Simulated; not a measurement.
Consider BAs in the zinc blende structure (space group F-43m, No. 216; a = 4.809 Å). Axes: x, y, z lie along the cube axes.

Method: plane-wave PAW DFT at the PBE level (unnamed code 420 eV), spin-orbit coupling left out.

For the base:

The band gap is 1.21 eV.

One thing is altered: a free-standing slab of 2 layers (4 atoms, 2 a layer) is cut normal to [110], with 15 Å of vacuum and the in-plane cell held at bulk.

What does the calculation give for the band gap and gap character after the change?

The band gap drops by 0.04 eV (1.21 eV → 1.17 eV); the gap character is indirect, Γ → X.

Stability against distortions was not tested. k-point labels follow each cell's own Brillouin zone.
